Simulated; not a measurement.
The slab is beta-cristobalite SiO2(100) with geminal silanols, 2x2 cell, lowest Si atoms H-capped and held; cell 10.3 x 10.3 Å; in-plane lattice constant set by hand; about 5 Å thick over the host's atoms, 20 atoms held. These are PBE-D3(BJ) (plane waves to 420 eV, PAW) values and carry that method's errors. Sampling: 1x1x1 k points. The slab states were run without spin polarisation. No spin-orbit coupling. Slab thickness, cell and mesh are as stated and are not converged limits. All energies are electronic energies at 0 K, without vibrations. Each state was relaxed from one prepared geometry.

One SnMe4 a cell is brought to beta-cristobalite SiO2(100) with geminal silanols. Relaxed result near the molecule:

```
atom    x (Å)   y (Å)   z (Å)
------  -----  ------  ------
O(36)   1.526  -0.064   6.508
H(37)   1.443  -0.858   7.057
O(40)   1.498   5.172   6.554
H(41)   1.422   4.425   7.173
O(44)   4.097   0.718   6.795
H(45)   3.165   0.456   6.601
O(48)   6.627   5.184   6.636
H(49)   6.466   4.545   7.353
O(50)   4.067   5.914   6.756
H(51)   3.130   5.666   6.559
Sn(a0)  3.192   3.707   9.897
C(a1)   5.186   3.378   9.091
H(a2)   5.767   4.301   9.217
H(a3)   5.698   2.558   9.606
H(a4)   5.079   3.109   8.032
C(a5)   2.779   5.830  10.023
H(a6)   1.698   6.000  10.103
H(a7)   3.272   6.257  10.906
H(a8)   3.160   6.322   9.121
C(a9)   3.060   2.818  11.869
H(a10)  2.051   2.958  12.277
H(a11)  3.272   1.743  11.812
H(a12)  3.783   3.286  12.548
C(a13)  1.736   2.732   8.609
H(a14)  1.566   1.705   8.951
H(a15)  0.764   3.244   8.636
H(a16)  2.113   2.658   7.580
```

**Question.** What is the adsorption energy against the free SnMe4 and the slab before, and how much of it is dispersion?

**Answer.** -0.46 eV (negative: bound); the D3 term gives -0.42 eV of it. Its closest contacts to the rest of the cell: H(a16)...H(41) 1.94 Å, H(a15)...H(41) 1.99 Å, H(a2)...H(49) 2.01 Å.

Here SnMe4 is tetramethyltin. The cristobalite slab is an idealised model of a hydroxylated silica surface, not a relaxed bulk phase.
